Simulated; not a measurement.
**Response to strain in hypothetical I4_132 Sb**

Base system: Sb (space group I4_132, No. 214; a hypothetical phase, not in the database extracts checked; relaxed with 0.1 eV smearing).

```yaml
crystal:
  lattice:
    - [-4.04664, 4.04664, 4.04664]
    - [4.04664, -4.04664, 4.04664]
    - [4.04664, 4.04664, -4.04664]
  atoms:
    - { symbol: Sb, position: [0.00000, 0.25000, 0.50000] }
    - { symbol: Sb, position: [0.25000, 0.50000, 0.00000] }
    - { symbol: Sb, position: [0.50000, 0.00000, 0.25000] }
    - { symbol: Sb, position: [0.25000, 0.25000, 0.25000] }
```

Cartesian axes are those of the cell as printed.

Strains are applied to the cell and any free atomic positions relax; under biaxial strain the out-of-plane vector relaxes too.

The values are results of PBE, no spin-orbit coupling, not measurements.

Notes on the quantities. energy relative to the base: free energy F.

```tsv
case	energy relative to the base	volume per atom	space group
base	0 meV/atom	66.27 Å³	I4_132 (No. 214)
biaxial strain +1.32 %, plane normal [001], relaxed out of plane	-0.5 meV/atom	65.95 Å³	I4_122 (No. 98)
biaxial strain +0.66 %, plane normal [110], relaxed out of plane	0.0 meV/atom	66.24 Å³	F222 (No. 22)
isotropic strain −2.05 %	(withheld)	62.27 Å³	I4_132 (No. 214)
tensor shear ε_xy = −1.92 %	+0.1 meV/atom	66.24 Å³	F222 (No. 22)
```

Question: What belongs in the blanks?

Answer: 
- isotropic strain −2.05 %, energy relative to the base: +16 meV/atom

The cell under biaxial strain in the (001) plane lies 0.5 meV/atom below the base. So the cubic cell may be held only by its symmetry and not be a minimum, though a difference this small may also come from the k-mesh and smearing. Phonons were not computed.
